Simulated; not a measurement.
**A computed series for ZrC: response to strain**

Take ZrC in the rock salt structure (space group Fm-3m, No. 225; a = 4.709 Å; relaxed with 0.1 eV smearing) as the base. Axes: x, y, z lie along the cube axes.

Strains are applied to the cell and any free atomic positions relax.

Method: Kohn–Sham DFT with the PBE functional, run with PAW and 420 eV plane waves, no spin-orbit coupling.

Notes on the quantities. energy relative to the base: free energy F; pressure: mean of the normal stresses, compression positive.

```json
[
 {"variant": "base", "energy relative to the base": "0 meV/atom", "pressure": "0.0 GPa"},
 {"variant": "tensor shear ε_xy = +0.86 %", "energy relative to the base": "+1.8 meV/atom", "pressure": "0.0 GPa"},
 {"variant": "tensor shear ε_xy = +0.29 %", "energy relative to the base": "+0.2 meV/atom", "pressure": "0.0 GPa"},
 {"variant": "tensor shear ε_xy = +1.71 %", "energy relative to the base": "+7.3 meV/atom", "pressure": "0.1 GPa"},
 {"variant": "tensor shear ε_xy = +1.14 %", "energy relative to the base": "+3.2 meV/atom", "pressure": "0.0 GPa"},
 {"variant": "tensor shear ε_xy = +0.57 %", "energy relative to the base": "+0.8 meV/atom", "pressure": "0.0 GPa"},
 {"variant": "tensor shear ε_xy = +1.43 %", "energy relative to the base": "+5.1 meV/atom", "pressure": "0.0 GPa"},
 {"variant": "tensor shear ε_xy = +2.00 %", "energy relative to the base": "+10 meV/atom", "pressure": "0.1 GPa"}
]
```

No phonon test of stability was made. All final runs are without spin polarisation.
